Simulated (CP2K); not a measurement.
How a calculation on Tl₃Zn (I4/mmm, 4 atoms in the cell) responds to its settings

```
Tl3Zn
1.0
    5.98626     0.00000     0.00000
    2.20173     5.56666     0.00000
   -4.09400    -2.78333     3.36565
Zn Tl
1 3
Cartesian
  0.00000   0.00000   0.00000
  2.99313   0.00000   1.68283
  1.10087   2.78333   1.68283
  4.09400   2.78333   0.00000
```

Base run A: PBEsol, GPW, DZVP-MOLOPT-SR-GTH basis, GTH-PBE potentials (GTH_POTENTIALS) run with CP2K, self-consistent single point.

Its settings: CUTOFF = 600 Ry; REL_CUTOFF = 60 Ry; SMEAR/METHOD = MARZARI_VANDERBILT; SIGMA = 0.05 eV; KPOINTS/SCHEME = MONKHORST-PACK 5 5 5; XC_FUNCTIONAL = PBE:PBESOL; Zn/BASIS_SET = DZVP-MOLOPT-SR-GTH-q12; Zn/POTENTIAL = GTH-PBE-q12; Tl/BASIS_SET = DZVP-MOLOPT-SR-GTH-q13; Tl/POTENTIAL = GTH-PBE-q13; METHOD = GPW; EPS_DEFAULT = 1e-10; NGRIDS = 5; SCF_GUESS = ATOMIC; EPS_SCF = 1e-06; MAX_SCF = 100; ADDED_MOS = 9; MIXING/METHOD = BROYDEN_MIXING; MIXING/ALPHA = 0.2; MIXING/NBUFFER = 10.

The starting cell comes from a database of computed structures (which also holds hypothetical and non-ambient phases and stackings), without a prior relaxation at this level. Values carry the incompleteness of an atom-centred basis. The potentials were made for another functional than the one used.

ΔF is the free energy per atom less that of run A. 

Runs (KPOINTS/SCHEME, then GAMMA_CENTERED, where T centres the mesh on Γ):
- B: MACDONALD 5 5 5 0.1 0.1 0.1, default
- C: MONKHORST-PACK 6 6 6, T
- D: MONKHORST-PACK 6 6 6, default
- E: MONKHORST-PACK 7 7 7, default
- F: MACDONALD 7 7 7 0.07142857143 0.07142857143 0.07142857143, default
- G: MONKHORST-PACK 8 8 8, default
- H: MACDONALD 5 5 5 0 0 0.1, default

| run | ΔF (meV/atom) | pressure (GPa) | k-points |
|---|---|---|---|
| A | 0.00 | -2.39 | 63 |
| B | 32.0 | -2.11 | 63 |
| C | 31.5 | -2.26 | 112 |
| D | 17.5 | -2.36 | 108 |
| E | 34.7 | -2.31 | 172 |
| F | 28.3 | -2.30 | 343 |
| G | 37.9 | -2.15 | 256 |
| H | 58.3 | -1.97 | 63 |

Run E against A: The free energy goes up by 34.7 meV/atom and the pressure hardly changes (-2.39 to -2.31 GPa).

Run F against A: The free energy rises by 28.3 meV/atom and the pressure moves little (-2.39 to -2.30 GPa).
